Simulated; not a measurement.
Starting geometry of a relaxation of a model of amorphous Ti24Si24O3, as a machine-learned potential (CHGNet) left it. It is a model cell: composition and starting density were chosen by hand, and all elements were melted together. Formal charges leave 186 electrons over.

```
CELL_PARAMETERS angstrom
      9.11800     0.00000     0.00000
      0.00000     9.11800     0.00000
      0.00000     0.00000     9.11800
ATOMIC_POSITIONS crystal
  Ti 0.66621 0.16241 0.58835
  Ti 0.98103 0.81708 0.28831
  Ti 0.91989 0.01144 0.76933
  Ti 0.89082 0.55543 0.51537
  Ti 0.20066 0.99153 0.52083
  Ti 0.35795 0.39186 0.03690
  Ti 0.49380 0.78109 0.27625
  Ti 0.38124 0.68760 0.58951
  Ti 0.74810 0.84026 0.05057
  Ti 0.00646 0.27918 0.53687
  Ti 0.55653 0.10116 0.13006
  Ti 0.13844 0.55946 0.77257
  Ti 0.23142 0.67906 0.09049
  Ti 0.80386 0.23718 0.31108
  Ti 0.11230 0.44870 0.27556
  Ti 0.26839 0.97314 0.18180
  Ti 0.16835 0.23785 0.79318
  Ti 0.46678 0.39196 0.75793
  Ti 0.83687 0.39307 0.78887
  Ti 0.60241 0.47411 0.47754
  Ti 0.69013 0.83752 0.56924
  Ti 0.33597 0.24668 0.33450
  Ti 0.81952 0.50561 0.15350
  Ti 0.21215 0.87400 0.83213
  Si 0.90259 0.01610 0.49075
  Si 0.64719 0.01013 0.84152
  Si 0.02535 0.95242 0.03406
  Si 0.57157 0.36452 0.22555
  Si 0.87608 0.71402 0.76273
  Si 0.37328 0.11056 0.92300
  Si 0.44657 0.94205 0.67985
  Si 0.64472 0.34385 0.97897
  Si 0.22852 0.74516 0.36317
  Si 0.81461 0.13317 0.02657
  Si 0.45856 0.85530 0.00528
  Si 0.06827 0.12164 0.31435
  Si 0.39566 0.63750 0.87003
  Si 0.05791 0.43264 0.99720
  Si 0.38098 0.18978 0.60233
  Si 0.63622 0.60950 0.72425
  Si 0.72257 0.96168 0.30680
  Si 0.07531 0.76298 0.58948
  Si 0.47406 0.01856 0.41160
  Si 0.73676 0.69508 0.33191
  Si 0.25478 0.42671 0.54894
  Si 0.16393 0.21060 0.08794
  Si 0.97542 0.68761 0.00466
  Si 0.37685 0.53046 0.30624
  O  0.96205 0.22133 0.74446
  O  0.92097 0.41661 0.34069
  O  0.78199 0.34598 0.55374
```

Level of theory: PBE, scalar-relativistic without spin-orbit coupling (plane waves to 420 eV, PAW). Sampling: one k-point at (1/4, 1/4, 1/4); Fermi-Dirac width 0.1 eV; no spin polarisation. One k-point is coarse where levels lie close to the Fermi energy, as here: forces can move by some tenths of an eV/Å on a denser mesh. The cell may change its volume and shape.

Neighbours within Ti-Ti 3.12 Å, Ti-Si 2.78 Å, Ti-O 2.49 Å, Si-Si 2.60 Å, Si-O 2.12 Å, O-O 1.58 Å count as bonded. Two cations that share two anions don't count as bonded, nor two that share one unless they lie closer than Ti-Ti 3.04 Å, Ti-Si 2.71 Å, Si-Si 2.38 Å.

What does the relaxation do?

The energy falls by 56 meV/atom in 23 steps, and the largest force component goes from 0.99 to 0.017 eV/Å. The calculation finished and met its thresholds. The volume changes by +1.8 %, to 771.4 Å³ (the energy change holds a step of up to some meV/atom where a fresh plane-wave basis is taken at the new cell). Stress components of up to 0.1 GPa stay. Mean coordination at one set of cut-offs (metal atoms count anions alone where O, N, F or Cl are present): Ti 0.62 to 0.62, Si 7.17 to 6.50, O 5.00 to 5.00.

Which 6 atoms move most, and how (Å, apart from the cell's own change and a common shift)?


```tsv
atom	dx	dy	dz
Si43	0.96	0.38	-0.04
Ti22	0.80	0.42	0.25
Si32	-0.28	-0.61	-0.57
Si46	0.43	0.22	0.69
Si45	-0.22	-0.69	0.17
Si34	0.07	0.61	0.29
```
